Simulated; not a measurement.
Start of a relaxation of Pt-slab on WC-type WC(0001), W-ended-slab (a run towards one local minimum of the spacing) (facing atoms over hollows or bridges; layers strained to one cell):

```
CELL_PARAMETERS angstrom
      2.86725     0.00000     0.00000
     -1.43363     2.48311     0.00000
      0.00000     0.00000    35.57700
ATOMIC_POSITIONS crystal
  W  0.33333 0.66667 0.25297
  C  0.66667 0.33333 0.29289
  W  0.33333 0.66667 0.33280
  C  0.66667 0.33333 0.37271
  W  0.33333 0.66667 0.41263
  C  0.66667 0.33333 0.45254
  W  0.33333 0.66667 0.49245
  Pt 0.66667 0.33333 0.55570
  Pt 0.00000 0.00000 0.61947
  Pt 0.33333 0.66667 0.68325
  Pt 0.66667 0.33333 0.74703
```

All values below come from PBE+D3(BJ) (plane waves to 420 eV, PAW). Spin–orbit coupling is left out. Its k-point mesh 18×18×1, Fermi–Dirac width 0.05 eV. A dipole correction is on.

Held fixed: the whole cell; x and y of atoms 10, 11 are held; free forces relaxed under 0.012 eV/Å.

Question: What does it relax into, and how much energy is released?

Answer: The energy falls by 0.128 eV, and the end has space group P3m1, which the start had and the run cannot lower; the largest move of an atom within the cell is 0.153 Å (Pt11).

```
CELL_PARAMETERS angstrom
      2.86725     0.00000     0.00000
     -1.43363     2.48311     0.00000
      0.00000     0.00000    35.57700
ATOMIC_POSITIONS crystal
  W  0.33333 0.66667 0.25525
  C  0.66667 0.33333 0.29372
  W  0.33333 0.66667 0.33426
  C  0.66667 0.33333 0.37419
  W  0.33333 0.66667 0.41433
  C  0.66667 0.33333 0.45445
  W  0.33333 0.66667 0.49370
  Pt 0.66667 0.33333 0.55353
  Pt 0.00000 0.00000 0.61826
  Pt 0.33333 0.66667 0.67999
  Pt 0.66667 0.33333 0.74274
```
